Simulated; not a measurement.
Cost and result by functional for the surface energy of the (100) surface of rock-salt TiN in its 1x1 cell (cut with top plane N + Ti, bottom plane N + Ti), outermost plane spacing 2.12 Å in the ideal cut, in the program (plane waves, PAW). Single points on the PBE structure, on one kind of machine; costs are rough ratios of the slab run's core time (references not counted) to the cheapest single point. r2SCAN's cost holds its higher cutoff (500 against 420 eV). Differences are taken against r2SCAN for comparison alone: no measured value is at hand, so the table doesn't rank accuracy.

Model: 12-atom slab, N6Ti6, 10.6 Å thick at the start, 12x12x1 mesh, Fermi-Dirac 0.1 eV, dipole correction, all atoms relaxed; held to the start's symmetry, so lower structures may exist; no spin, no spin-orbit, no U. These notes are the PBE run's.

```
functional                     relative cost  surface energy (J/m²)  less r2SCAN (J/m²)
-----------------------------  -------------  ---------------------  ------------------
RPBE                                       1                   0.96               -0.51
LDA                                        1                   1.73                0.25
PBEsol                                     1                   1.51                0.04
r2SCAN                                     2                   1.47                0.00
PBE (the relaxed run's value)              –                   1.21               -0.26
```

The values span 0.76 J/m², while the single points' costs differ by a factor of roughly 2. Differences are of unrounded values.

The program is an electronic-structure code.
